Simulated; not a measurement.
Take Al$_{2}$Pt (space group Fm-3m, No. 225; a = 5.947 Å; relaxed with 0.1 eV smearing) as the base. Axes: x, y, z lie along the cube axes.

Structures relaxed with DFT with PBE, PAW potentials and a 420 eV plane-wave cutoff, no spin-orbit coupling.

Base:

Simulated powder pattern, Cu Kα1, λ = 1.54056 Å (kinematic, ideal powder, no thermal factors, no anomalous dispersion; the 8 strongest lines at most, above 2 %, up to 2θ = 90°):

```json
[
 {"2θ (°)": "25.93", "I/Imax (%)": "100", "hkl": "(111)"},
 {"2θ (°)": "30.03", "I/Imax (%)": "27", "hkl": "(200)"},
 {"2θ (°)": "42.98", "I/Imax (%)": "65", "hkl": "(220)"},
 {"2θ (°)": "50.89", "I/Imax (%)": "49", "hkl": "(311)"},
 {"2θ (°)": "62.41", "I/Imax (%)": "11", "hkl": "(400)"},
 {"2θ (°)": "68.75", "I/Imax (%)": "20", "hkl": "(331)"},
 {"2θ (°)": "78.78", "I/Imax (%)": "23", "hkl": "(422)"},
 {"2θ (°)": "84.61", "I/Imax (%)": "16", "hkl": "(511)"}
]
```

It is then changed as follows: biaxial strain +1.25 %, plane normal [111], relaxed out of plane (Cartesian); in-plane vectors clamped, the third vector and the atoms free.

### Question
How do the reflections move or split?

### Answer

Simulated powder pattern, Cu Kα1, λ = 1.54056 Å (kinematic, ideal powder, no thermal factors, no anomalous dispersion; the 8 strongest lines at most, above 2 %, up to 2θ = 90°):

| 2θ (°) | I/Imax (%) | hkl |
|---|---|---|
| 25.68 | 100 | (1 1 -1) |
| 26.26 | 33 | (111) |
| 29.91 | 36 | (200) |
| 42.43 | 44 | (2 0 -2) |
| 43.18 | 42 | (220) |
| 50.26 | 17 | (1 1 -3) |
| 50.59 | 34 | (3 1 -1) |
| 51.25 | 15 | (311) |

The indices refer to the base's conventional cell; one index is shown for lines that coincide. The space group is now R-3m (No. 166).

Stability against distortions was not tested. All final runs are without spin polarisation.
